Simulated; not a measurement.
Si on the (100) surface of germanium (p(2x2) alternately buckled dimers; a constructed slab, bottom: dihydride, held), one in a cell of 66 Å², energies for each. Energies are against an atom in bulk silicon (not a free atom, against which silicon would bind strongly), without zero-point or thermal terms; each row is named by its start (#2, #3: further inequivalent places of a kind).

All values below come from PBE (plane waves to 420 eV, PAW).

Slab: 41 atoms, 11.3 Å thick at the start with caps and adatoms under the adsorbate (thin: gaps and levels are the slab's own); k 3x3x1, smearing 0.01 eV, dipole-corrected; 24 atoms held, the rest relaxed; each run with such symmetry as its start has; spin-polarised, no spin-orbit, no U, no dispersion correction.

A negative adsorption energy means that the adsorbate is more stable on the surface than in its reference. Starts that drift may end in the same place. Heights count from the host atoms within 0.3 Å of the top one. Moments of ungapped slabs depend on the mesh.

```json
[
 {"starting site": "top Ge", "E_ads (eV)": "1.51", "height (Å)": "1.51", "nearest host atom (Å)": "Ge 2.38", "bonded to": "2 Ge", "Δ work function (eV)": "0.02", "lateral drift (Å)": "1.5", "moment (μB)": "1.7"},
 {"starting site": "top Ge #2 (the adsorbate broke or entered a bond of the host)", "E_ads (eV)": "1.52", "height (Å)": "1.53", "nearest host atom (Å)": "Ge 2.32", "bonded to": "2 Ge", "Δ work function (eV)": "–", "lateral drift (Å)": "0.9", "moment (μB)": "0.0"},
 {"starting site": "over Ge at depth 1.6 Å", "E_ads (eV)": "0.96", "height (Å)": "0.44", "nearest host atom (Å)": "Ge 2.45", "bonded to": "3 Ge", "Δ work function (eV)": "–", "lateral drift (Å)": "0.7", "moment (μB)": "0.0"},
 {"starting site": "hollow Ge-Ge-Ge-Ge over Ge at depth 3.2 Å", "E_ads (eV)": "1.11", "height (Å)": "0.90", "nearest host atom (Å)": "Ge 2.33", "bonded to": "2 Ge", "Δ work function (eV)": "–", "lateral drift (Å)": "0.9", "moment (μB)": "0.0"},
 {"starting site": "hollow Ge-Ge-Ge over Ge at depth 3.0 Å (the adsorbate ended below the top plane of the host)", "E_ads (eV)": "1.60", "height (Å)": "-0.77", "nearest host atom (Å)": "Ge 2.41", "bonded to": "4 Ge", "Δ work function (eV)": "–", "lateral drift (Å)": "0.8", "moment (μB)": "0.0"},
 {"starting site": "bridge Ge-Ge (span 4.1 Å) (the adsorbate broke or entered a bond of the host)", "E_ads (eV)": "1.11", "height (Å)": "0.99", "nearest host atom (Å)": "Ge 2.31", "bonded to": "2 Ge", "Δ work function (eV)": "–", "lateral drift (Å)": "1.1", "moment (μB)": "0.0"},
 {"starting site": "bridge Ge-Ge (span 2.4 Å)", "E_ads (eV)": "1.51", "height (Å)": "1.51", "nearest host atom (Å)": "Ge 2.38", "bonded to": "2 Ge", "Δ work function (eV)": "0.02", "lateral drift (Å)": "0.3", "moment (μB)": "1.7"}
]
```
